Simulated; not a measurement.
**Stacking variants in PbI2**

Start from PbI2 in the CdI2 type structure (space group P-3m1, No. 164).

```xyz
3
Lattice="4.5590 0.0000 0.0000 -2.2795 3.9482 0.0000 0.0000 0.0000 6.9727" Properties=species:S:1:pos:R:3 pbc="T T T"
Pb     0.0000     0.0000     0.0000
I      0.0000     2.6321     1.8892
I      2.2795     1.3161     5.0835
```

Each stacking is fully relaxed; a/√3 is a third of the long diagonal of a hexagonal layer's cell, and shifts in brackets are in units of the in-plane vectors.

Calculations: PBE-D3(BJ) (PAW; 420 eV plane waves; no SOC).

Notes on the quantities. energy relative to the base: σ→0; gap character: in this cell's own zone, which can be folded.

```tsv
case	energy relative to the base	shortest interatomic distance	gap character	band gap
base	0 meV/atom	3.240 Å	–	2.18 eV
two layers a cell, second turned by 180° and not shifted, start P6_3/mmc	+29 meV/atom	3.240 Å	indirect, K–Γ (75 % along) → Γ	2.30 eV
one layer a cell, next layer shifted by a/√3 one way, start R-3m	+2 meV/atom	3.239 Å	direct at T	2.21 eV
one layer a cell, next layer shifted by a/√3 the other way, start R-3m	+29 meV/atom	3.240 Å	indirect, T–H₂ (27 % along) → T	2.31 eV
two layers a cell, second shifted by a/√3 one way, start P-3m1	+16 meV/atom	3.239 Å	indirect, K–Γ (83 % along) → Γ	2.31 eV
two layers a cell, second turned by 180° and shifted by a/√3 one way, start P6_3mc	+1 meV/atom	3.239 Å	direct at Γ	2.20 eV
```

Spin-orbit coupling, missing from the scalar runs, can matter with I and Pb. Stability against distortions was not tested. Labels are those of the standard path for the cell's own space group.
